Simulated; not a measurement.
By hand: energy of one form of TiHgO3 over another

This concerns the energy of one form of TiHgO3 over another. The value is E(A) − E(B), in meV per atom.

A: TiHgO3 (R3c), 10 atoms in the cell; this is a structure built by hand that this text hasn't matched to a measured one; spin state with PBE: run without spin.
```
CELL_PARAMETERS angstrom
     -2.72671     4.72280     0.00000
     -5.45342     0.00000     0.00000
     -2.72671     1.57427     4.65025
ATOMIC_POSITIONS crystal
  Hg 0.26649 0.26649 0.20053
  Hg 0.76649 0.76649 0.70053
  Ti 0.02041 0.02041 0.93876
  Ti 0.52041 0.52041 0.43876
  O  0.75722 0.33879 0.73661
  O  0.33879 0.16738 0.73661
  O  0.16738 0.75722 0.73661
  O  0.83879 0.25722 0.23661
  O  0.25722 0.66738 0.23661
  O  0.66738 0.83879 0.23661
```

B: TiHgO3 (R-3c), 10 atoms in the cell; this is a cell from a database of computed structures that this text hasn't matched to a measured one; spin state with PBE: run without spin.
```
HgTiO3
1.0
   -2.71423     4.70118     0.00000
   -5.42846     0.00000     0.00000
   -2.71423     1.56706     4.60482
Ti Hg O
2 2 6
Cartesian
 -2.71423   1.56706   4.60482
 -5.42846   3.13412   2.30241
 -8.14269   4.70118   3.45361
 -2.71423   1.56706   1.15120
 -3.84587   2.74112   3.45361
 -7.01104   3.52713   1.15120
 -6.56010   1.96007   3.45361
 -4.29681   4.30818   1.15120
 -5.87940   4.70118   3.45361
 -4.97752   1.56706   1.15120
```

Method: PAW, neutral cells at 0 K with nuclei at rest, on structures from PBE. The program runs with its default PAW set. Other levels take these structures, unless marked own geometry. The lattices are those relaxed with PBE, so at other levels the solids can be strained, which adds to the spread. A dispersion term (D3(BJ), or D4 for r2SCAN) was computed beside these levels and is taken off wherever the name lacks it. The runs are scalar-relativistic, without spin-orbit coupling.

Total energies of the cells in eV, at zero smearing width. They compare only within one column; the weights balance every element.

```
cell              atoms  weight        r2SCAN  r2SCAN (own geometry)
----------------  -----  ------  ------------  ---------------------
A: TiHgO3 (R3c)      10      +1  -36081.10574           -36081.17982
B: TiHgO3 (R-3c)     10      −1  -36081.09224           -36081.15071
```

r2SCAN: (-36081.10574) − (-36081.09224) = -0.013 eV; dividing by 10 atoms gives -1 meV/atom.

r2SCAN (own geometry): (-36081.17982) − (-36081.15071) = -0.029 eV; dividing by 10 atoms gives -3 meV/atom.
